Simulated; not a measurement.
PBE-D3(BJ) against r2SCAN+rVV10: TiSe2, 1 layer

The reference is TiSe₂ in the CdI2 type structure (space group P-3m1, No. 164; a = 3.481 Å, c = 5.872 Å; layered, stacked along the Cartesian z axis).

(Cell as relaxed with PBE-D3(BJ).)

Levels (PAW): PBE-D3(BJ) (420 eV, scalar-relativistic without spin-orbit coupling); r2SCAN+rVV10 (500 eV, scalar-relativistic without spin-orbit coupling).

Each level relaxes its own structure.

```tsv
base	PBE-D3(BJ)	r2SCAN+rVV10
volume per atom	20.54 Å³	22.02 Å³
lattice parameter a	3.481 Å	3.543 Å
band gap	zero	zero
```

The change: a free-standing slab of 1 layer (3 atoms, 3 a layer) is cut normal to the stacking axis, with 15 Å of vacuum and the in-plane cell relaxed.

```json
[
 {"quantity": "excess energy per area of both faces (slab less bulk energy over the cell's area: twice a surface energy) (uncertain by up to 0.05 J/m²)", "PBE-D3(BJ)": "0.57 J/m²", "r2SCAN+rVV10": "0.35 J/m²"},
 {"quantity": "thickness between the outermost nuclei", "PBE-D3(BJ)": "3.13 Å", "r2SCAN+rVV10": "3.05 Å"},
 {"quantity": "shortest interatomic distance", "PBE-D3(BJ)": "2.548 Å", "r2SCAN+rVV10": "2.550 Å"},
 {"quantity": "in-plane lattice parameter a", "PBE-D3(BJ)": "3.483 Å", "r2SCAN+rVV10": "3.541 Å"},
 {"quantity": "band gap", "PBE-D3(BJ)": "zero", "r2SCAN+rVV10": "zero"}
]
```

PBE-D3(BJ)'s excess energy per area of both faces lies 0.22 J/m² above r2SCAN+rVV10's; PBE-D3(BJ)'s thickness between the outermost nuclei lies 0.08 Å above r2SCAN+rVV10's; PBE-D3(BJ)'s in-plane lattice parameter a lies 0.058 Å below r2SCAN+rVV10's; the two agree on the band gap. Neither level is exact; r2SCAN+rVV10 is the comparison here, not a measurement.

The excess energy carries the mismatch between the slab's and the bulk's meshes. No phonon test of stability was made, and the three-atom cell leaves out the charge-density-wave distortion that TiSe2 takes on when cold, so the zero gaps are those of the undistorted structure. The final runs are not spin-polarised. A zero or small gap of TiSe2 can be the functional's error rather than a property of the material.
